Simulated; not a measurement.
For LaF3 (P6₃/mmc, No. 194, 8 atoms in the cell; start mp-8354; a measured phase of this formula has another space group), PBE (PAW) gives:

| Property | Value |
|---|---|
| equilibrium lattice constant a | 4.198 Å |
| lattice parameter c | 7.385 Å |

What does PBE-D4 (plane waves, PAW) give for the same quantities?


- lattice constant a: 4.176 Å (decreases by 0.5 %)
- lattice parameter c: 7.348 Å (drops by 0.5 %)

Changes are worked out from the printed values.

Unless a cell is named, each level is at its own relaxed cell (PBE 14.09, PBE-D4 13.87 Å³/atom).

Caveats: the relaxation could not lower the start's symmetry, so the cell can be a saddle point above a distorted one (PBE, PBE-D4). The program's density-functional and Hartree–Fock values are scalar-relativistic unless marked +SOC, with PAW data made under PBE.

A start named mp-… is a Materials Project structure, which need not be a measured phase.

The program is a code for electronic structure.
